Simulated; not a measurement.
AgI (Fm-3m, No. 225, 2 atoms in the cell; start mp-22919; rocksalt, the structure of AgI's high-pressure phase; at ambient conditions AgI is wurtzite or zincblende), treated with PBE0 form with 35 % exact exchange (plane waves, PAW).

Settings: plane-wave cutoff 460 eV, 8×8×8 k mesh, Fermi–Dirac smearing 0.01 eV, no spin polarisation, scalar-relativistic PAW data made under PBE.

Cell (relaxed with PBEsol):

```xyz
2
Lattice="0.0000 2.9926 2.9926 2.9926 0.0000 2.9926 2.9926 2.9926 0.0000" Properties=species:S:1:pos:R:3 pbc="T T T"
Ag     0.0000     0.0000     0.0000
I      2.9926     2.9926     2.9926
```

Question: Predict the band gap and smallest direct gap on the k points sampled.

Answer: 
* **band gap**: 3.02 eV (on the SCF k mesh)
* **smallest direct gap on the k points sampled**: 5.13 eV

Note: cell and atoms aren't relaxed at this level (pressure 3.5 GPa).

Spin–orbit coupling is not included; with these elements it can move the gap by several tenths of an eV or more.

The computed numbers hold no vibrational or temperature effects.

A start named mp-… is a Materials Project structure, which need not be a measured phase.
